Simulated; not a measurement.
Ni on a Ag site (surface) in a 3x3 cell of the 1x1 (111) surface of fcc Ag

All values below come from PBE (plane waves to 420 eV, PAW).

Slab: 36 atoms, 7.1 Å thick at the start (thin: gaps and levels are the slab's own); k 4x4x1, smearing 0.1 eV, dipole-corrected; 9 atoms held, the rest relaxed; held to the start's symmetry, so lower structures may exist; spin-polarised, no spin-orbit, no U. The starting moment vanished.

```
Property                                                                              Result
----------------------------------------------------------------------------------  --------
formation energy against fcc Ag, fcc Ni, ferromagnetic                               1.05 eV
work function of the top face                                                        4.49 eV
change of the work function                                                         0.045 eV
change of the step from the bottom to the top vacuum level, against the clean slab  0.022 eV
energy released by relaxation                                                        0.20 eV
magnetic moment of the cell                                                          0.00 μB
largest move of a host atom                                                           0.28 Å
```
